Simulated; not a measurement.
A periodic cell of CdS (wurtzite) whose third vector is tilted, so that it holds one planar fault; atoms relaxed along the normal.

```
CELL_PARAMETERS angstrom
      7.26849     0.00000     0.00000
      0.00000     8.01505     0.00000
      0.00000     2.10942    14.30123
ATOMIC_POSITIONS crystal
  Cd 0.00000 0.25178 0.08587
  S  0.33333 0.34469 0.07320
  Cd 0.33333 0.49146 0.92091
  S  0.00000 0.58110 0.92068
  Cd 0.50000 0.99146 0.92091
  S  0.83333 0.08110 0.92068
  Cd 0.83333 0.75178 0.08587
  S  0.50000 0.84469 0.07320
  Cd 0.00000 0.46134 0.33120
  S  0.33333 0.55757 0.30592
  Cd 0.33333 0.85398 0.21835
  S  0.00000 0.95432 0.17746
  Cd 0.50000 0.35398 0.21835
  S  0.83333 0.45432 0.17746
  Cd 0.83333 0.96134 0.33120
  S  0.50000 0.05757 0.30592
  Cd 0.00000 0.67062 0.57761
  S  0.33333 0.76935 0.54281
  Cd 0.33333 0.06581 0.45506
  S  0.00000 0.16356 0.42399
  Cd 0.50000 0.56581 0.45506
  S  0.83333 0.66356 0.42399
  Cd 0.83333 0.17062 0.57761
  S  0.50000 0.26935 0.54281
  Cd 0.00000 0.87918 0.82672
  S  0.33333 0.98127 0.77921
  Cd 0.33333 0.27786 0.69093
  S  0.00000 0.37292 0.67009
  Cd 0.50000 0.77786 0.69093
  S  0.83333 0.87292 0.67009
  Cd 0.83333 0.37918 0.82672
  S  0.50000 0.48127 0.77921
```

k-points: Γ-centred 4×3×2 mesh; occupations: Fermi-Dirac, 0.050 eV; spin polarisation not allowed. Spin-orbit coupling is left out.

By how much is the crystal slipped, and what fault energy does PBE give against the unslipped cell?

On the pyramidal II {11-22} plane the upper crystal moved by 3/18 of 1/3<11-23>, a shift of (0.00, 1.34) Å; the fault energy is 826 mJ/m² at the held height of the stack.
